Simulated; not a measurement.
What biaxial strain +2.40 %, plane normal [001], relaxed out of plane does to Ag2O

Take Ag2O (space group Pn-3m, No. 224; a = 4.812 Å) as the base. Axes: x, y, z lie along the cube axes.

Now apply this change: biaxial strain +2.40 %, plane normal [001], relaxed out of plane (Cartesian); in-plane vectors clamped, the third vector and the atoms free.

Level of theory: PBE, no spin-orbit coupling. k-mesh 7×7×7 (Γ-centred); smearing 0.05 eV (Fermi–Dirac).

```json
[
 {"quantity": "volume per atom", "base": "18.58 Å³", "changed": "18.60 Å³", "shift": "+0.02 Å³"},
 {"quantity": "space group", "base": "Pn-3m (No. 224)", "changed": "P4_2/nnm (No. 134)", "shift": "–"},
 {"quantity": "energy relative to the base (free energy F)", "base": "0 meV/atom", "changed": "+0.9 meV/atom", "shift": "+0.9 meV/atom"},
 {"quantity": "pressure (mean of the normal stresses, compression positive)", "base": "0.0 GPa", "changed": "-0.2 GPa", "shift": "-0.2 GPa"},
 {"quantity": "band gap", "base": "zero", "changed": "zero", "shift": "–"},
 {"quantity": "out-of-plane strain (rough)", "base": "–", "changed": "-4.51 %", "shift": "–"},
 {"quantity": "mean in-plane stress (compression positive) (rough)", "base": "–", "changed": "-0.3 GPa", "shift": "–"}
]
```

A case with no gap was solved on a k-mesh chosen for an insulator, which is coarse for it. Without a gap, meshes like the base's 7×7×7 leave anisotropic stresses uncertain by several tenths of a GPa, and small strain energies with them. Stability against distortions was not tested. No Hubbard U is applied, and correlation can decide whether such a compound is a metal. All final runs are without spin polarisation. The zero or small gap of Ag2O can change with the level of theory.
